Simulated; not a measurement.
Here is the system:

```
CdSe
1.0
    4.27552     0.00000     0.00000
    0.00000     6.04650     0.00000
    2.13776     3.02325     2.24301
Se Cd
1 1
Direct
  0.50000   0.25515   0.00000
  0.00000   0.99485   0.00000
```

No spin polarisation.

Level of theory: PBE (plane waves to 420 eV, PAW, spin-orbit coupling left out), earlier PAW set. Settings: 9×9×9 k-points, 0.05 eV Fermi–Dirac smearing.

Q: Predict the electron mass, in-plane stress and band gap.

A: The electron mass (principal values) is 0.054, 0.054, 0.061 mₑ (at Γ) and the mean in-plane stress (compression positive) comes out as +1.7 GPa. The band gap comes out as 0.46 eV.

The cells carry an imposed strain or load. Masses are band curvatures over ±0.01 Å⁻¹ around the edge. No phonon test of stability was made. The cell was made from CdSe in the zinc blende structure (space group F-43m, No. 216) by this change: biaxial strain −2.42 %, plane normal [110], relaxed out of plane.

The program is an electronic-structure code.
